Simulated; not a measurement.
## AuAl2: strain along the normal

AuAl2 (fluorite, Fm-3m, 18.029 Å³/atom at rest) under an equal strain ε in the (001) plane with the normal axis free, as in a coherent film. PBEsol in a plane-wave DFT program (PAW, default set), 420 eV, 17×17×17 Γ-centred mesh, Fermi-Dirac smearing 0.10 eV; ions are relaxed within the symmetry of each cell.

Here s stands for strain and y for normal strain.

| strain (%) | normal strain (%) |
|---|---|
| -3.00 | ? |
| -1.50 | 1.97 |
| -1.00 | 1.29 |
| -0.50 | 0.63 |
| 0.00 | 0.00 |
| 0.50 | -0.61 |
| 1.00 | -1.19 |
| 1.50 | -1.76 |

### Question
Using a straight line, estimate the missing y at s = -3.00 from the other rows, showing the fit.

### Answer
Means: s 0, y 0.047. About the means, the sum of products is -8.6950 and the sum of squares of s is 7.0000; the slope is their ratio. Least squares gives y = 0.047 - 1.2421·s. Residuals (row less fit): 0.060, 0.001, -0.038, -0.047, -0.036, 0.005, 0.056; standard error 0.048 (degrees of freedom: 5). The slope, -1.24 ± 0.02, is the elastic response of the normal axis, −2C12/C11 for this plane. At the withheld row, y = 0.047 - 1.2421 × (-3.0) = 3.773%. The calculation gives 4.13%, 0.357% above the prediction (6.1 % of the range of y in the table). The row lies outside the fitted rows, so this is an extrapolation. From the scatter of the fitted rows alone, a prediction at this place has a standard error of 0.075%, so the miss is 4.8 times that.

One order more, fitted to all 13 runs of the series, follows each within 0.01, so the miss is the next term of a smooth law. In a metal these values are sensitive to mesh and smearing; energies are taken to zero smearing, stresses follow the free energy. Rows are the converged runs of the series near zero and its far end; series whose fitted rows scatter by over a few per cent of the range, as at a crossing or softening among them, aren't shown in this form. Most that stay on the fit to the last digits aren't either.
